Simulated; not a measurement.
A structure of TiS2 on TaS2 (TaS2 trigonal-prismatic (1H); TiS2 octahedral (1T); layers strained to one cell) off equilibrium:

```yaml
crystal:
  lattice:
    - [3.31285, 0.00000, 0.00000]
    - [-1.65642, 2.86901, 0.00000]
    - [0.00000, 0.00000, 27.10000]
  atoms:
    - { symbol: S, position: [0.66667, 0.33333, 0.33210] }
    - { symbol: Ta, position: [0.33333, 0.66667, 0.39004] }
    - { symbol: S, position: [0.66667, 0.33333, 0.44797] }
    - { symbol: S, position: [0.33333, 0.66667, 0.56236] }
    - { symbol: Ti, position: [0.66667, 0.33333, 0.61513] }
    - { symbol: S, position: [0.00000, 0.00000, 0.66790] }
```

These are PBE (plane waves to 420 eV, PAW) values and carry that method's errors. No spin–orbit coupling; the runs are not spin-polarised. Its k-point mesh 15×15×1, Fermi–Dirac width 0.05 eV. A dipole correction is on.

Q: What forces act on the atoms (eV/Å, in the order given)?

A: 
```tsv
atom	Fx	Fy	Fz
S1	0.000	0.000	-0.054
Ta2	0.000	0.000	0.028
S3	0.000	0.000	-0.087
S4	0.000	0.000	-0.305
Ti5	0.000	0.000	-0.021
S6	0.000	0.000	0.439
```
